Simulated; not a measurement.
CdS under load (space group P6_3mc), PBEsol with spin-orbit coupling, rigid bands. Condition of this run: biaxial stress xx = yy = -1 GPa (compression positive) (the target of the relaxation). Band gap 1.07 eV, N_c = 1.16e18 cm⁻³ and N_v = 4.55e19 cm⁻³ at 300 K, conductivity masses along y (a = (4.17, 0.00, 0.00) Å; b = (-2.08, 3.61, 0.00) Å; c = (0.00, 0.00, 6.64) Å) of 0.133 mₑ (electrons) and 1.40 mₑ (holes). Take k_BT = 0.02585 eV.

Task: A film of it is 5 nm thick, with its normal along the direction named. Estimate the confinement energies in an infinite well.

Result: ħ²π²/(2m t²) = 0.376 eV·nm²/(m/mₑ × t²) gives 113 meV for electrons and 10.7 meV for holes, so the gap would widen to about 1.19 eV. Finite barriers and nonparabolic bands lower this, and with several valleys or bands the heaviest mass along the normal sets the lowest level, not this average.

Task: What thermal injection velocity √(2k_BT/πm) limits a ballistic channel along the direction named?

Result: 1.48e7 cm/s for electrons and 4.55e6 cm/s for holes, a ratio of √(m_h/m_e) = 3.24, for dilute carriers.

Task: Find the intrinsic carrier density and the intrinsic Fermi level.

Result: n_i = √(N_c N_v) exp(−E_g/2k_BT) = 7.26e18 × exp(−20.69) = 7.5e9 cm⁻³. The level lies (k_BT/2) ln(N_v/N_c) = 47 meV from mid-gap (positive towards the conduction band). Each 0.1 eV added to the gap lowers n_i by a factor of 6.9.

Rigid bands with the computed gap; masses take one relaxation time for all states.
